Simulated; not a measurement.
## What pressure 100 GPa does to SnSe2

Take SnSe$_{2}$ in the CdI2 type structure (space group P-3m1, No. 164; a = 3.840 Å, c = 6.006 Å; layered, stacked along the Cartesian z axis) as the base.

Perturbation: cell and atoms relaxed at a pressure of 100 GPa.

Level of theory: PBE-D3(BJ) (PAW; 420 eV plane waves; without spin-orbit coupling). Γ-centred 10×10×6 mesh, Fermi–Dirac width 0.05 eV.

The c/a ratio grows by 0.630, from 1.564 to 2.194 and the shortest interatomic distance falls by 0.261 Å to 2.469 Å. The pair changes: in the base it is Sn–Se, at 100 GPa it is Se–Se between neighbouring layers, while Sn–Se is 2.646 Å. The enthalpy H = E + PV relative to the base's energy comes out as +10.76 eV/atom and the band gap goes from 0.36 eV to zero.

Cost of the whole job for the changed cell (relaxation, final SCF and bands): around 80 core-seconds (rough).

A case with no gap was solved on a k-mesh chosen for an insulator, which is coarse for it. From pressure 100 GPa on, the axis ratios lie over 15 % from the base's, so the cell there is far from its starting form. Load acts through the strain it causes; cell and atoms are relaxed under it. No phonon test of stability was made. No other phases were tried under pressure. The final runs are not spin-polarised.
